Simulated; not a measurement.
Hypothetical P6_3/mmc GeS2: element substitutions

Consider GeS$_{2}$ in the 2H-MoS2 type structure (space group P6_3/mmc, No. 194; a hypothetical phase, not in the database extracts checked; layered, stacked along the Cartesian z axis).

```
GeS2
1.0
    3.42704     0.00000     0.00000
   -1.71352     2.96791     0.00000
    0.00000     0.00000    10.62205
Ge S
2 4
Direct
  0.33333   0.66667   0.25000
  0.66667   0.33333   0.75000
  0.33333   0.66667   0.60592
  0.66667   0.33333   0.10592
  0.66667   0.33333   0.39408
  0.33333   0.66667   0.89408
```

Each row replaces one element on all its sites; cell and atoms are relaxed.

The values are results of an electronic-structure code, PBE-D3(BJ), PAW, cutoff 420 eV, no SOC, not measurements.

```tsv
change	band gap	lattice parameter a
base	zero	6.476 bohr
S → I	1.43 eV	7.706 bohr
Ge → Re	zero	5.874 bohr
S → Se	zero	6.909 bohr
```

With I present, leaving out spin-orbit coupling can change the band edges. No phonon test of stability was made. As relaxed here, GeI2, ReS2 and GeSe2 are hypothetical phases, not in the database extracts checked. The final runs are not spin-polarised. The cell of ReS2 changed shape markedly on relaxing, but kept the space group P6_3/mmc and the parent's structure type. ReS2 has a high density of states at the Fermi level and may be magnetic at this level.
